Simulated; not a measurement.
Related cells compared by their band gap.

Cell A: NaH (rock salt, Fm-3m), 2 atoms in the cell, k-point mesh 12×12×12 on the run's own vectors.
```
NaH
1.0
    0.00000     2.41603     2.41603
    2.41603     0.00000     2.41603
    2.41603     2.41603     0.00000
Na H
1 1
Direct
  0.00000   0.00000   0.00000
  0.50000   0.50000   0.50000
```

Cell B: CsH (rock salt, Fm-3m), 2 atoms in the cell, k-point mesh 10×10×10 on the run's own vectors.
```
CsH
1.0
    0.00000     3.21651     3.21651
    3.21651     0.00000     3.21651
    3.21651     3.21651     0.00000
Cs H
1 1
Cartesian
  0.00000   0.00000   0.00000
  3.21651   3.21651   3.21651
```

Computed with an electronic-structure code (plane waves, PAW), the program's default PAW set, cutoff 500 eV. The structures are at rest with PBE; other levels are single points on them. Neutral cells; Fermi-Dirac smearing of at most 0.05 eV in the solids, energies taken to zero width. The lattices are those relaxed with PBE, so at other levels the solids can be strained. The runs are scalar-relativistic, without spin-orbit coupling. A dispersion term ran beside these levels; it doesn't touch the electrons. Gaps are highest filled to lowest empty Kohn-Sham level on the run's k-point mesh, states of defects and surfaces included; edges off the mesh make the true gap smaller, and under 0.08 eV counts as none; a gap is called direct where the least direct separation is within 0.02 eV of it.

Problem. What does r2SCAN give for the band gap of each cell (eV)?

Solution. 
```
cell           r2SCAN
----  ---------------
A     4.36 (indirect)
B       2.71 (direct)
```

With r2SCAN the value of A exceeds that of B by 1.65 eV.

The program is a code for electronic structure.
